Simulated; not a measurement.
Start of a relaxation of fcc Ir (0 0 1) on tetragonal PbTiO3 (0 0 1) (film strained to the substrate, started from cuts of the bulks and a machine-learned relaxation; slabs Pb3Ti3O9 and Ir12, which can lie off the formulas), prepared with a machine-learned potential:

```
CELL_PARAMETERS angstrom
      3.83896     0.00000     0.00385
      0.00000     3.83896    -0.08685
      0.02700    -0.61403    27.12911
ATOMIC_POSITIONS crystal
  Pb 0.95468 0.75798 0.03575
  Ti 0.47980 0.48596 0.14696
  O  0.47252 0.48505 0.08254
  O  0.48222 0.99106 0.16730
  O  0.98149 0.48969 0.16700
  Pb 0.98204 0.00829 0.22575
  Ti 0.48510 0.53575 0.32511
  O  0.48483 0.51571 0.26054
  O  0.48487 0.04313 0.34391
  O  0.98508 0.54459 0.34419
  Pb 0.98602 0.05228 0.40375
  Ti 0.47076 0.61104 0.49923
  O  0.47400 0.59138 0.43386
  O  0.46851 0.11719 0.51465
  O  0.96948 0.61772 0.51468
  Ir 0.94672 0.18556 0.66435
  Ir 0.44698 0.68481 0.66422
  Ir 0.44761 0.16270 0.59293
  Ir 0.94786 0.66318 0.59292
  Ir 0.94279 0.23248 0.81000
  Ir 0.44412 0.73300 0.80991
  Ir 0.44335 0.21158 0.73780
  Ir 0.94323 0.71211 0.73759
  Ir 0.94308 0.27510 0.95507
  Ir 0.44830 0.78143 0.95276
  Ir 0.44093 0.25706 0.88283
  Ir 0.94366 0.75418 0.88215
```

The numbers are results of PBE (plane waves to 420 eV, PAW), not measurements. Spin–orbit coupling is left out; the runs are not spin-polarised. Its k-point mesh 8×8×1, Fermi–Dirac width 0.05 eV.

Held fixed: cell quantities a, b, gamma; free forces relaxed under 0.04 eV/Å.

Problem. What does it relax into, and how much energy is released?

Solution. The energy falls by 0.460 eV, and the end has space group P1.

```
CELL_PARAMETERS angstrom
      3.83896    -0.00008     0.00085
      0.00002     3.83824    -0.11426
      0.00562    -0.80402    27.29094
ATOMIC_POSITIONS crystal
  Pb 0.96090 0.81445 0.03646
  Ti 0.46403 0.45928 0.14491
  O  0.46439 0.44025 0.08143
  O  0.46417 0.96814 0.16573
  O  0.96411 0.46887 0.16558
  Pb 0.96390 0.99206 0.22208
  Ti 0.46382 0.53579 0.32380
  O  0.46402 0.50908 0.26054
  O  0.46372 0.04470 0.34451
  O  0.96373 0.54479 0.34451
  Pb 0.96353 0.06837 0.40099
  Ti 0.46313 0.61231 0.50347
  O  0.46334 0.58556 0.43990
  O  0.46306 0.12002 0.52193
  O  0.96306 0.62003 0.52195
  Ir 0.96257 0.18060 0.66430
  Ir 0.46258 0.68089 0.66531
  Ir 0.46278 0.15145 0.59535
  Ir 0.96279 0.65146 0.59555
  Ir 0.96215 0.24124 0.80860
  Ir 0.46213 0.74145 0.80847
  Ir 0.46235 0.21096 0.73641
  Ir 0.96235 0.71120 0.73686
  Ir 0.96174 0.30191 0.94912
  Ir 0.46178 0.80101 0.94881
  Ir 0.46194 0.27263 0.88151
  Ir 0.96194 0.77149 0.87967
```
